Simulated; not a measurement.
A structure of MgS 2H with hex-E stacking, 11 layers (in a parent form that need not be the stable one) off equilibrium:

```
CELL_PARAMETERS angstrom
      4.05400     0.00000     0.00000
     -2.02700     3.51087     0.00000
      0.00000     0.00000    35.71033
ATOMIC_POSITIONS crystal
  Mg 0.00000 0.00000 0.00000
  S  0.00000 0.00000 0.06818
  Mg 0.33333 0.66667 0.09091
  S  0.33333 0.66667 0.15909
  Mg 0.00000 0.00000 0.18182
  S  0.00000 0.00000 0.25000
  Mg 0.33333 0.66667 0.27273
  S  0.33333 0.66667 0.34091
  Mg 0.00000 0.00000 0.36364
  S  0.00000 0.00000 0.43182
  Mg 0.33333 0.66667 0.45455
  S  0.33333 0.66667 0.52273
  Mg 0.00000 0.00000 0.54545
  S  0.00000 0.00000 0.61364
  Mg 0.33333 0.66667 0.63636
  S  0.33333 0.66667 0.70455
  Mg 0.00000 0.00000 0.72727
  S  0.00000 0.00000 0.79545
  Mg 0.33333 0.66667 0.81818
  S  0.33333 0.66667 0.88636
  Mg 0.66667 0.33333 0.90909
  S  0.66667 0.33333 0.97727
```

The numbers are results of PBE (plane waves to 420 eV, PAW), not measurements. Scalar-relativistic, without spin–orbit coupling. Its k-point mesh 9×9×2, Fermi–Dirac width 0.01 eV.

Problem. What forces act on the atoms (eV/Å, in the order given), and what is the pressure?

Solution. 
| atom | Fx | Fy | Fz |
|---|---|---|---|
| Mg1 | 0.000 | 0.000 | -0.169 |
| S2 | 0.000 | 0.000 | 0.169 |
| Mg3 | 0.000 | 0.000 | -0.128 |
| S4 | 0.000 | 0.000 | 0.186 |
| Mg5 | 0.000 | 0.000 | -0.186 |
| S6 | 0.000 | 0.000 | 0.186 |
| Mg7 | 0.000 | 0.000 | -0.186 |
| S8 | 0.000 | 0.000 | 0.186 |
| Mg9 | 0.000 | 0.000 | -0.186 |
| S10 | 0.000 | 0.000 | 0.186 |
| Mg11 | 0.000 | 0.000 | -0.186 |
| S12 | 0.000 | 0.000 | 0.186 |
| Mg13 | 0.000 | 0.000 | -0.186 |
| S14 | 0.000 | 0.000 | 0.186 |
| Mg15 | 0.000 | 0.000 | -0.186 |
| S16 | 0.000 | 0.000 | 0.185 |
| Mg17 | 0.000 | 0.000 | -0.186 |
| S18 | 0.000 | 0.000 | 0.186 |
| Mg19 | 0.000 | 0.000 | -0.227 |
| S20 | 0.000 | 0.000 | 0.169 |
| Mg21 | 0.000 | 0.000 | -0.170 |
| S22 | 0.000 | 0.000 | 0.170 |

Pressure: 0.06 GPa.
